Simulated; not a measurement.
The reference is CaS in the rock salt structure (space group Fm-3m, No. 225; a = 5.7120 Å). Axes: x, y, z lie along the cube axes.

All numbers come from plane-wave PAW DFT at the PBE level (unnamed code 420 eV), spin-orbit coupling left out.

Before the change:

Pressure: -0.01 GPa

It is then changed as follows: biaxial strain +0.83 %, plane normal [111], relaxed out of plane (Cartesian); in-plane vectors clamped, the third vector and the atoms free.

Problem. Predict the new pressure.

Solution. The pressure (mean of the normal stresses, compression positive) falls by 0.60 GPa to -0.61 GPa.

Problem. Estimate the effect on the energy relative to the base.

Solution. The energy grows by 1.1 meV/atom.

Problem. Estimate the effect on the out-of-plane strain.

Solution. The out-of-plane strain is -0.57 %.

Whether these cells are dynamically stable was not tested.
